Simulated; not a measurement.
We consider rock-salt LuN, described by r²SCAN+rVV10 (PAW).

Run with plane-wave cutoff 560 eV, 20×20×20 k mesh, Fermi–Dirac smearing 0.05 eV, scalar-relativistic PAW data made under PBE.

Cell (relaxed at this level):

```xyz
2
Lattice="0.0000 2.3609 2.3609 2.3609 0.0000 2.3609 2.3609 2.3609 0.0000" Properties=species:S:1:pos:R:3 pbc="T T T"
Lu     0.0000     0.0000     0.0000
N      2.3609     2.3609     2.3609
```

Task: Estimate the bulk modulus B0, band gap, Γ–Γ gap and pressure derivative B′ of the bulk modulus that the calculation returns.

Result: 
- bulk modulus B0: 190 GPa
- band gap: 0.13 eV (under three smearing widths, so not firm)
- Γ–Γ gap: 3.53 eV
- pressure derivative B′ of the bulk modulus: 4.0

Spin–orbit coupling is not included; it can close the smallest gap of 0.13 eV.

Static lattice: no zero-point or thermal effects.

The result took roughly 5 core-minutes.
